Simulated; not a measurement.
**A computed series for Cs2AgBiBr6: response to strain**

The reference is Cs2AgBiBr6 (space group Fm-3m, No. 225; a = 10.996 Å). Axes: x, y, z lie along the cube axes.

Strains are applied to the cell and any free atomic positions relax; under biaxial strain the out-of-plane vector relaxes too.

Level of theory: DFT with LDA, PAW potentials and a 420 eV plane-wave cutoff, spin-orbit coupling left out.

Notes on the quantities. energy relative to the base: free energy F.

| biaxial strain, plane normal [111], relaxed out of plane (%) | energy relative to the base (meV/atom) |
|---|---|
| -2.5 | 4.8 |
| -1.88 | 2.7 |
| -1.25 | 1.2 |
| -0.63 | ? |
| 0 | 0.0 |

Q: Fit ΔE = Aε² + Bε³ (ε in %) to the rows shown and predict the withheld row.

A: Least squares on the printed values gives A = 0.759 and B = -0.0033 meV/atom (largest residual 0.0 meV/atom); this predicts 0.3 meV/atom, and the run gives 0.3 meV/atom, in agreement.

Stability against distortions was not tested.
